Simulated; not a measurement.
Defect migration in zinc-blende AlAs: interstitial Li, charge state +1. The step: a direct jump of one Li atom; the atom moves 2.49 Å along (-0.25, 0.25, 0.25) of the unit cell; the moving atom starts with neighbours 3 Al at 2.92, 3 Al at 2.93; 3 As at 2.50, As at 2.52 Å and ends with 3 Al at 2.62, Al at 2.64; 6 As at 2.84 Å. A PBE band (plane-wave PAW, one k-point at (0.250, 0.250, 0.250), 64 host sites, 17 SCF runs with any check of the saddle's order, static, no finite-size correction) gives a forward barrier of 0.62 eV. The saddle point's order was not checked, and it lies on a symmetry element of the cell, where a band can be held. The charge state is imposed; whether it is stable for some Fermi level was not computed. Sites that were not tried may lie lower.

Single points at the band's start and saddle point can refine it. Rough cost of one point, in units of the band's mean SCF on the same machine:

```tsv
Level	Cost of one point
PBE, a 2×2×2 k-point mesh shifted by half a step	about 4
r2SCAN at 500 eV, one k-point at (0.250, 0.250, 0.250)	about 3
```

Which of these move the barrier by more than 0.1 eV, and how far does each move it?

Not one does. PBE, a 2×2×2 k-point mesh shifted by half a step: -0.01 eV; r2SCAN at 500 eV, one k-point at (0.250, 0.250, 0.250): +0.06 eV. Each functional is compared with PBE at the same k-points.

The program is a quantum-chemistry and plane-wave code.
